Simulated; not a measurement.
Abridged output:

```
Pseudopotential: Ir, paw, valence charge 17
Pseudopotential: Mg, paw, valence charge 10
Crystal: 5 atoms, lattice volume = 92.178 Å³
Basis set: ecut = 420 eV, 1835 PW (Γ), exchange–correlation on 60×60×72 points (8 copies of the dense FFT grid, shifted against one another)
Bands: 37, of which v1, the nominal top of the filled ones, is band 32 counted from 1 (31 counted from 0)
Symmetry: 12 space group operations
k-points: 143 of 1296
Functional: x = pbe(κ = 0.804, μ = 0.2195149727645171), c = pbe(β = 0.06672455060314922)
SCF iter   1: F=—  HF=-29642.729885 eV  |F-HF|=—  |Δ(HF+E_count)|=         —  Δρ=6.02e-3  dr2=1.39e-2  ethr=1.77e-3  ⟨swp⟩=6.2  Hψ=19044  notcnv=0
SCF iter   2: F=—  HF=-29642.730643 eV  |F-HF|=—  |Δ(HF+E_count)|=   7.58e-4  Δρ=2.40e-3  dr2=7.35e-3  ethr=2.17e-5  ⟨swp⟩=2.1  Hψ=10656  notcnv=0  defer=21
SCF 1 converged in 8 iterations: F = -29642.728753 eV  dr2 = 1.53e-10
SCF converged after 8 iterations
Free energy (F): -29642.728753 eV
Internal energy: -29642.696124 eV  (E = F + TS)
E sigma→0 (E₀):  -29642.712439 eV
Entropy (-TS):   -0.032629 eV (-6.526 meV/atom)
Fermi energy:    10.945997 eV
--- Forces (eV/Å), atoms counted from 1 ---
  atom   1  Ir    -0.00000000     0.00000000    -0.00057673
  atom   2  Ir     0.00000000    -0.00000000     0.00057673
  atom   3  Mg    -0.00000000    -0.00000000     0.00000000
  atom   4  Mg    -0.00000000     0.00000000     0.00008806
  atom   5  Mg     0.00000000    -0.00000000    -0.00008806
--- Stress (GPa, compression-positive) ---
        0.001572       0.000000      -0.000000
       -0.000000       0.001572       0.000000
       -0.000000       0.000000      -0.003007
  P = ⅓ Tr σ = 0.0000 GPa (0.000 kbar)
```

**Question.** What was computed, and what are the main results?

**Answer.** Mg3Ir2, 5 atoms in the cell, with PBE, no SOC. The last SCF converged to F = -29642.728753 eV, or -5928.5458 eV per atom, at a pressure of 0.00 GPa. The total energy compares only with runs of the same code, potentials and settings.

Spin-orbit coupling, missing from the scalar runs, can matter with Ir. Stability against distortions was not tested. The final runs are not spin-polarised. The cell was made from Mg3Sb2 by this change: Sb → Ir; the result is a hypothetical phase, not in the database extracts checked. Mg3Ir2 changed shape or symmetry markedly on relaxing and may have left the parent's structure type. Mg3Ir2 has a high density of states at the Fermi level and may be magnetic at this level.
